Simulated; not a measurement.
A structure of (Ba,Bi)(Ti,Al)O3 alloy cell AlBaBiTiO6 (tetragonal polar perovskite start) off equilibrium:

```xyz
20
Lattice="3.8940 3.8365 4.4014 -3.8940 3.8365 -4.4014 -3.8729 3.8365 4.3817" Properties=species:S:1:pos:R:3 pbc="T T T"
Ti    -2.1533     5.7547     2.3678
Al    -1.8477     5.7548    -1.6805
Al    -1.8477     1.9183    -1.6805
Ti    -6.0473     5.7548    -2.0336
Ba    -3.9608     3.8365     0.1506
Bi    -3.7701     3.8365    -3.5455
Bi     0.1239     3.8365     0.8559
Ba    -3.9608     7.6730     0.1506
O     -3.9670     5.7548     2.0943
O      0.1459     1.9182     2.2593
O      0.1459     5.7548     2.2593
O     -0.0731     5.7547     6.4958
O     -1.7969     3.8365     2.1653
O     -5.8884     7.6730     2.2727
O     -1.9944     7.6730     6.6742
O     -1.7969     7.6730     2.1653
O     -2.1153     5.7547     4.1819
O     -1.8055     5.7548     0.1186
O     -1.8054     1.9183     0.1186
O     -6.0093     5.7548    -0.2195
```

Computed with PBE (plane waves to 420 eV, PAW). Scalar-relativistic, without spin–orbit coupling; the runs are not spin-polarised. Its k-point mesh 4×4×4, Fermi–Dirac width 0.01 eV.

What forces act on the atoms (eV/Å, in the order given), and what is the pressure?


```
atom      Fx     Fy      Fz
----  ------  -----  ------
Ti1   -0.113  0.000   0.248
Al2    0.081  0.000   0.003
Al3    0.081  0.000   0.003
Ti4   -0.113  0.000   0.248
Ba5    0.037  0.000   0.055
Bi6   -0.151  0.000  -0.053
Bi7   -0.151  0.000  -0.053
Ba8    0.037  0.000   0.055
O9     0.090  0.000  -0.009
O10    0.019  0.000  -0.137
O11    0.019  0.000  -0.137
O12    0.090  0.000  -0.009
O13    0.038  0.000  -0.028
O14    0.012  0.000  -0.035
O15    0.012  0.000  -0.035
O16    0.038  0.000  -0.028
O17    0.085  0.000  -0.110
O18   -0.099  0.000   0.066
O19   -0.099  0.000   0.066
O20    0.085  0.000  -0.110
```

Pressure: -0.62 GPa.
